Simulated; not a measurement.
## Seebeck coefficient of heavily doped n-type CdSe (F-43m)

CdSe (F-43m), n-type; conventional cell a = b = c = 6.081 Å, α = β = γ = 90.00°. Method: PBEsol, rigid bands (plane waves, PAW, scalar-relativistic). Geometry: cell and atoms relaxed with PBEsol. Sums run over bands interpolated from the self-consistent mesh; computed gap 0.48 eV. |S| is the size of the Seebeck coefficient, averaged over directions. Temperature 300 K; every row lies over 1.5 times the effective density of states N_c. For a degenerate gas in one parabolic band with a constant relaxation time, |S| = π²k_B²T·m*/(eħ²(3π²n)^(2/3)), a line through zero in x = (n/10¹⁹ cm⁻³)^(-2/3) with slope 650 μV/K × m*/mₑ.

```csv
electron density (cm⁻³),x,|S| (μV/K)
1e18,4.642,?
3e18,2.231,84
1e19,1.000,47
3e19,0.481,29
1e20,0.215,18
3e20,0.104,12
1e21,0.046,9
```

Using a straight line, estimate the missing |S| at x = 4.642 from the other rows, showing the fit.

With u = x - 0.7, the rows have u = 1.5310, 0.3000, -0.2190, -0.4850, -0.5960, -0.6540. Means: u -0.020500, |S| 33.2. About the means, the sum of products is 118.66 and the sum of squares of u is 3.4976; the slope is their ratio. Least squares gives |S| = 33.9 + 33.93·u. Residuals (row less fit): -1.8, 2.9, 2.5, 0.6, -1.7, -2.7; standard error 2.7 (degrees of freedom: 4). The slope gives m* ≈ 33.9/650 = 0.052 mₑ, and the line's value at x = 0 is 10 μV/K, where the simple form has zero. At the withheld row, u = 3.9420, so |S| = 33.9 + 33.93 × 3.9420 = 167.7 μV/K. The calculation gives 142 μV/K, 25.7 μV/K below the prediction (19.3 % of the range of |S| in the table). The row lies outside the fitted rows, so this is an extrapolation. From the scatter of the fitted rows alone, a prediction at this place has a standard error of 6.4 μV/K, so the miss is 4.0 times that.

 The withheld row is the least degenerate, at 3.0 times N_c. From the dilute limit the run's density-of-states mass is 0.056 mₑ. Within a few times N_c even one parabolic band lies under the degenerate line, which lowers the slope and lifts the intercept; non-parabolic bands and further valleys enter both too. Series that bend far from a line aren't tabulated. Rigid bands with a gap fixed in temperature, one relaxation time for all states and one kind of carrier; polarons and phonon drag are left out, and so is whether such doping can be reached. Spin-orbit coupling is left out.
